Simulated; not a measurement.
Step 16 of the relaxation of Si interstitial in zinc-blende BN, charge 0: positions (Å) and forces (eV/Å). These are PBE, PAW (plane waves to 420 eV) values and carry that method's errors. 2×2×2 shifted k-points, no spin polarisation. The relaxation began from the geometry relaxed at the charge before, with small random moves. Other starts of this defect can end lower.

```
65
Lattice="7.2497 0.0000 0.0000 0.0000 0.0000 -7.2497 0.0000 7.2497 0.0000" Properties=species:S:1:pos:R:3:forces:R:3 pbc="T T T"
B      0.0054     0.0016    -0.0209    0.1275    0.1103   -0.1558
B     -0.3395     1.5970    -2.1595   -0.1499    0.2055   -0.1566
B      1.9532     1.9291     0.2051    0.0060   -0.0334    0.1355
B      1.8580    -0.2524    -1.6665    0.5781    0.6373    0.2315
N      1.1730     2.9006    -0.7014   -0.0662   -0.1531   -0.1305
N      0.6317     1.0593    -3.2148   -0.0497   -0.2148    0.4574
N      2.9140     1.0502    -0.7274    0.0189   -0.7140   -0.0206
N      2.6914     2.7094    -2.6650   -0.0337   -0.0771    0.1116
B      0.0521     3.6428     0.0153   -0.0133    0.0663    0.0989
B      0.0075     5.4179    -1.8124    0.0147    0.0507    0.1160
B      1.8441     5.4174     0.0520   -0.0546    0.0378   -0.0231
B      1.8897     3.7312    -1.7421    0.0262    0.1125    0.0429
N      0.9174     6.2451    -0.8266   -0.1345   -0.1167   -0.1159
N      0.9293     4.5372    -2.6957   -0.0431   -0.0528   -0.0237
N      2.8024     4.5815    -0.8765   -0.0275   -0.0114    0.0067
N      2.7405     6.3297    -2.6814   -0.0281   -0.1255   -0.2327
B     -0.0691    -0.0372    -3.7673    0.0879   -0.0323   -0.0889
B     -0.0193     1.8288    -5.4765   -0.0224    0.0125    0.0089
B      1.7219     1.8246    -3.8248   -0.0891   -0.1560   -0.1151
B      1.8228    -0.0040    -5.4436    0.0154   -0.0215    0.0261
N      0.9081     2.8140    -4.6056    0.0030   -0.0011    0.0171
N      0.9372     0.9350    -6.3487   -0.0245    0.0403    0.1736
N      2.7229     0.9190    -4.5487   -0.0301    0.0278   -0.0050
N      2.8196     2.7954    -6.2341   -0.0432   -0.0242   -0.0845
B     -0.0005     3.6576    -3.6304   -0.0068    0.0149   -0.0266
B      0.0166     5.4430    -5.4454   -0.0522    0.0318   -0.0556
B      1.8156     5.4468    -3.6090    0.0594    0.0704    0.0312
B      1.8382     3.6996    -5.4136   -0.0140    0.0018   -0.0198
N      0.9140     6.3201    -4.5607    0.0137    0.0249    0.0139
N      0.9311     4.5594    -6.3111    0.0278   -0.0570   -0.0048
N      2.7365     4.5628    -4.4950   -0.0008   -0.0515   -0.0164
N      2.7434     6.3536    -6.3256    0.0023    0.0144    0.0501
B      3.6784     0.0085     0.0384    0.1473    0.0374    0.1183
B      3.7242     1.8440    -1.7664   -0.0030   -0.0285   -0.0070
B      5.4645     1.8138    -0.0221    0.0104   -0.0471    0.0464
B      5.4196    -0.0234    -1.8270   -0.0087   -0.0867    0.0558
N      4.5879     2.7677    -0.9010   -0.0651   -0.0502    0.0048
N      4.5142     0.9169    -2.7157    0.0323    0.0599    0.0038
N      6.2765     0.8461    -0.9502    0.0198    0.0155    0.0209
N      6.2753     2.7941    -2.7758   -0.0842    0.0951   -0.0612
B      3.6937     3.6684     0.0306   -0.0438    0.0260    0.0044
B      3.6718     5.4431    -1.7957   -0.0835    0.0691   -0.0139
B      5.4706     5.4475     0.0003    0.0607    0.0356    0.0470
B      5.4624     3.6604    -1.8200   -0.0027    0.0080   -0.0063
N      4.5472     6.3356    -0.9035    0.0183    0.0118   -0.0035
N      4.5372     4.5415    -2.7120   -0.0130   -0.0292    0.0096
N      6.3776     4.5305    -0.9068   -0.0175   -0.0390   -0.0205
N      6.3499     6.3252    -2.7352   -0.0107    0.0319    0.0160
B      3.6045     0.0261    -3.6026   -0.0278   -0.0651   -0.0017
B      3.6773     1.8339    -5.4066   -0.0289   -0.0362   -0.0300
B      5.4282     1.8251    -3.6471   -0.0448    0.0051   -0.0973
B      5.4190     0.0123    -5.4634    0.0183   -0.0588   -0.0520
N      4.5351     2.7390    -4.5232   -0.0252   -0.0025    0.0115
N      4.5629     0.9164    -6.3316    0.0035    0.0223    0.0053
N      6.2674     0.9022    -4.6290    0.0241    0.0568    0.0184
N      6.3653     2.7295    -6.3751    0.0111   -0.0166    0.0162
B      3.6427     3.6490    -3.6222   -0.0008    0.0142   -0.0556
B      3.6473     5.4614    -5.4123    0.0095    0.0110    0.0177
B      5.4406     5.4415    -3.6277   -0.0153    0.0201   -0.0339
B      5.4607     3.6420    -5.4384    0.0138    0.0044    0.0018
N      4.5257     6.3619    -4.5166    0.0151    0.0255   -0.0102
N      4.5716     4.5611    -6.3244   -0.0017   -0.0135   -0.0173
N      6.3522     4.5520    -4.5394    0.0145   -0.0083    0.0066
N      6.3568     6.3555    -6.3491   -0.0354   -0.0191    0.0235
Si     1.3810     1.4660    -1.7183    0.0158    0.3336   -0.2641
```

The cell's energy here lies 0.45 eV above the relaxed end, reached after 31 steps.
